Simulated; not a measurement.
Consider YMn6Sn6 (space group P6/mmm, No. 191; a = 5.371 Å, c = 8.844 Å; ferromagnetic; a cell from a computed database, its experimental status unchecked). Axes: x lies along a and z along c of the hexagonal cell.

Method: PBEsol (PAW, spin-orbit coupling left out).

For the base:

The pressure comes out as 0.0 GPa and the shortest interatomic distance is 2.686 Å. The magnetic state is ferromagnetic.

Perturbation: biaxial strain +0.59 %, plane normal [001], relaxed out of plane (Cartesian); in-plane vectors clamped, the third vector and the atoms free.

Q: Predict the new pressure.

A: The pressure (mean of the normal stresses, compression positive) goes from zero to -1.1 GPa.

Q: Estimate the effect on the shortest interatomic distance.

A: The shortest interatomic distance goes up by 0.004 Å to 2.690 Å.

Q: What does the calculation give for the magnetic state after the change?

A: The magnetic state is still ferromagnetic.

The magnetic state is the one reached from the starting moments; the real material's order can differ, and small cells can't hold many antiferromagnetic ones. Stability against distortions was not tested.
